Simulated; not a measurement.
Consider TiS$_{2}$ in the CdI2 type structure (space group P-3m1, No. 164; a = 3.298 Å, c = 5.340 Å; layered, stacked along the Cartesian z axis).

Structures relaxed with PBEsol-D3(BJ) (PAW; 420 eV plane waves; spin-orbit coupling left out).

Base:

Simulated powder pattern, Co Kα, λ = 1.79026 Å (kinematic, ideal powder, no thermal factors, no anomalous dispersion; the 14 strongest lines at most, above 2 %, up to 2θ = 90°):

```json
[
 {"2θ (°)": "19.30", "I/Imax (%)": "34", "hkl": "(001)"},
 {"2θ (°)": "36.53", "I/Imax (%)": "2.5", "hkl": "(100)"},
 {"2θ (°)": "41.64", "I/Imax (%)": "100", "hkl": "(011)"},
 {"2θ (°)": "54.64", "I/Imax (%)": "47", "hkl": "(102)"},
 {"2θ (°)": "60.38", "I/Imax (%)": "4.4", "hkl": "(003)"},
 {"2θ (°)": "65.75", "I/Imax (%)": "26", "hkl": "(110)"},
 {"2θ (°)": "69.24", "I/Imax (%)": "5.5", "hkl": "(111)"},
 {"2θ (°)": "72.67", "I/Imax (%)": "12", "hkl": "(103)"},
 {"2θ (°)": "80.91", "I/Imax (%)": "13", "hkl": "(201)"},
 {"2θ (°)": "84.21", "I/Imax (%)": "3.8", "hkl": "(004)"}
]
```

It is then changed as follows: Ru replaces 50.0 % of the S, ordered in a cell of 6 atoms (starting symmetry C2/m) and fully relaxed.

Starting cell:

```xyz
6
Lattice="-3.1979 0.0000 0.0000 0.0000 -5.5389 0.0000 1.5989 2.7694 5.1779" Properties=species:S:1:pos:R:3 pbc="T T T"
Ti     0.0000     0.0000     0.0000
Ti    -1.5989    -2.7694     0.0000
S      0.0000    -3.6926     1.3916
Ru    -1.5989    -0.9231     1.3916
S     -1.5989     0.9231     3.7864
Ru     0.0000    -1.8463     3.7864
```

**Question.** Predict the new powder pattern.

**Answer.** 
Simulated powder pattern, Co Kα, λ = 1.79026 Å (kinematic, ideal powder, no thermal factors, no anomalous dispersion; the 14 strongest lines at most, above 2 %, up to 2θ = 90°):

```json
[
 {"2θ (°)": "17.00", "d (Å)": "6.055", "I/Imax (%)": "12", "hkl": "(200)"},
 {"2θ (°)": "25.07", "d (Å)": "4.125", "I/Imax (%)": "17", "hkl": "(001)"},
 {"2θ (°)": "32.92", "d (Å)": "3.160", "I/Imax (%)": "38", "hkl": "(201)"},
 {"2θ (°)": "39.09", "d (Å)": "2.676", "I/Imax (%)": "13", "hkl": "(4 0 -1)"},
 {"2θ (°)": "42.34", "d (Å)": "2.479", "I/Imax (%)": "35", "hkl": "(1 1 -1)"},
 {"2θ (°)": "42.72", "d (Å)": "2.457", "I/Imax (%)": "28", "hkl": "(310)"},
 {"2θ (°)": "44.23", "d (Å)": "2.378", "I/Imax (%)": "25", "hkl": "(111)"},
 {"2θ (°)": "47.60", "d (Å)": "2.218", "I/Imax (%)": "95", "hkl": "(3 1 -1)"},
 {"2θ (°)": "51.34", "d (Å)": "2.066", "I/Imax (%)": "34", "hkl": "(2 0 -2)"},
 {"2θ (°)": "52.66", "d (Å)": "2.018", "I/Imax (%)": "100", "hkl": "(600)"},
 {"2θ (°)": "55.96", "d (Å)": "1.908", "I/Imax (%)": "13", "hkl": "(510)"},
 {"2θ (°)": "65.00", "d (Å)": "1.666", "I/Imax (%)": "13", "hkl": "(112)"},
 {"2θ (°)": "69.03", "d (Å)": "1.580", "I/Imax (%)": "12", "hkl": "(402)"},
 {"2θ (°)": "70.61", "d (Å)": "1.549", "I/Imax (%)": "20", "hkl": "(020)"}
]
```

The indices refer to each structure's own conventional cell; one index is shown for lines that coincide. The space group is now C2/m (No. 12).

Each cell is one ordered arrangement of few atoms, which overstates ordering effects compared with a random alloy. Whether these cells are dynamically stable was not tested. The final runs are not spin-polarised. Under x(Ru) = 0.5, 6 atoms, C2/m the cell changed shape so far that it is another structure.
